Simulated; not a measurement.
# KTaO3: carrier doping

The reference is KTaO3 in the cubic perovskite structure (space group Pm-3m, No. 221).

```xyz
5
Lattice="3.9901 0.0000 0.0000 0.0000 3.9901 0.0000 0.0000 0.0000 3.9901" Properties=species:S:1:pos:R:3 pbc="T T T"
K      0.0000     0.0000     0.0000
Ta     1.9951     1.9951     1.9951
O      0.0000     1.9951     1.9951
O      1.9951     1.9951     0.0000
O      1.9951     0.0000     1.9951
```

Carriers are added at fixed cell with a uniform background; the Fermi–Dirac width is that of 300 K.

Computed with r2SCAN (PAW, no spin-orbit coupling).

Notes on the quantities. Fermi level from band edge: Fermi level relative to the doped band's edge (positive inside the band; rounded to 0.05 eV). The k-mesh is 12×12×12, coarse for so narrow a smearing: on the electron side the Fermi level's uneven steps between neighbouring dopings are not resolved, and only its overall rise is meaningful.

```json
[
 {"case": "undoped", "gap between the host's bands": "2.63 eV", "Fermi level from band edge": "–"},
 {"case": "electrons 2.0×10^21 cm⁻³", "gap between the host's bands": "2.74 eV", "Fermi level from band edge": "+0.30 eV"},
 {"case": "electrons 5.0×10^21 cm⁻³", "gap between the host's bands": "2.90 eV", "Fermi level from band edge": "+0.50 eV"},
 {"case": "electrons 7.0×10^21 cm⁻³", "gap between the host's bands": "3.01 eV", "Fermi level from band edge": "+0.80 eV"},
 {"case": "electrons 1.0×10^22 cm⁻³", "gap between the host's bands": "3.15 eV", "Fermi level from band edge": "+0.90 eV"},
 {"case": "holes 2.0×10^21 cm⁻³", "gap between the host's bands": "2.70 eV", "Fermi level from band edge": "+0.05 eV"},
 {"case": "holes 5.0×10^21 cm⁻³", "gap between the host's bands": "2.81 eV", "Fermi level from band edge": "+0.15 eV"},
 {"case": "holes 7.0×10^21 cm⁻³", "gap between the host's bands": "2.88 eV", "Fermi level from band edge": "+0.20 eV"},
 {"case": "holes 1.0×10^22 cm⁻³", "gap between the host's bands": "2.99 eV", "Fermi level from band edge": "+0.25 eV"}
]
```

Charged cell with a jellium background: band edges are those of the host's band count, energies are not comparable with the neutral cell, and many-body gap narrowing is missing. Spin-orbit coupling, missing from the scalar runs, can matter with Ta. Whether these cells are dynamically stable was not tested.
